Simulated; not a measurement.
Pair distribution function (Ti-Ti) of composition TiSi, cell Ti24Si24, brought to this temperature after a much hotter stage [in the run: it was liquid; mean temperature 2143 K (target 2000 K); density 3.65 g/cm³; 2×2×2 k-points, which a denser mesh shifts by 0.0 GPa in pressure and 0.01 eV/Å in forces], from MD at 2143 K. Calculation: PBE (plane waves, PAW). Volume per atom 17.29 Å³, mean pressure 0.0 GPa. The atoms began on random sites, so units and networks may differ from a laboratory melt's.

```csv
r (Å),g(r)
1.62,0.00
1.70,0.00
1.78,0.00
1.86,0.00
1.94,0.00
2.02,0.00
2.10,0.01
2.18,0.02
2.26,0.06
2.34,0.13
2.42,0.25
2.50,0.41
2.58,0.72
2.66,1.03
2.74,1.47
2.82,1.54
2.90,1.71
2.98,1.76
3.06,1.76
3.14,1.90
3.22,1.69
3.30,1.55
3.38,1.40
3.46,1.23
3.54,1.19
3.62,1.00
3.70,0.88
3.78,0.85
3.86,0.72
3.94,0.68
4.02,0.63
4.10,0.58
4.18,0.56
4.26,0.50
4.34,0.56
4.42,0.72
4.50,0.81
4.58,0.95
4.66,1.05
```

**Question.** State where the first shell ends and the number of neighbours in it.

**Answer.** first minimum near 4.2 Å (g down to about 0.49); 8.0 Ti round each Ti in the shell, from n = 4πρ∫r²g(r)dr, with ρ the number density of Ti atoms alone (half of all atoms).
